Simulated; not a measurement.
A junction of GaP and InP (zinc blende or diamond type) with the (001) plane, the lattice of GaP, an extra in-plane strain of -1 %, plain interfaces has a valence offset of +0.46 eV and a conduction offset of -0.57 eV (InP less GaP; cell of 6/6 layers).

Plane-wave PAW runs of the program at 420 eV without spin–orbit coupling: superlattices relaxed at PBE give the line-up of the potential, and HSE06 the edges of the strained bulks, on coarser meshes and at the points of PBE's edges. Conduction edges are the lowest valleys, and lattices are PBE's, which mostly lie over measured ones. Materials are held in the type named, stable or not, and perovskites are cubic and untilted by symmetry.

The pair is picked from cases where an offset moves by 0.05 eV or more; larger jumps than 0.2 eV per 1 % of strain, or 0.6 eV, are left out as doubtful line-ups.

**Question.** How do they change on going to an extra in-plane strain of -2 %, all else kept?

**Answer.** The valence offset stays within 0.05 eV, at +0.47 eV, and the conduction offset moves by +0.08 eV to -0.49 eV.
